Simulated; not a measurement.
Start from Pb in the fcc (Cu type) structure (space group Fm-3m, No. 225; a = 5.0400 Å; relaxed with 0.1 eV smearing). Axes: x, y, z lie along the cube axes.

All numbers come from PBE (plane waves to 420 eV, PAW, scalar-relativistic without spin-orbit coupling).

One thing is altered: the cell is stretched by 2.87 % along x with no lateral relaxation; the atoms relax in the strained cell.

Task: Predict the stress tensor and what it implies for the stiffness.

Result: Stress of the strained cell less that of the base (GPa, compression positive):
```
   -1.2     0.0     0.0
    0.0    -0.9     0.0
    0.0     0.0    -0.9
```

Then −Δσ_ii/ε with ε = 0.0287 gives secant stiffness values (nonlinear terms included at this strain): C11 ≈ 43 GPa, C12 ≈ 32 GPa and C13 ≈ 32 GPa.

No phonon test of stability was made.

The program is a code for electronic structure.
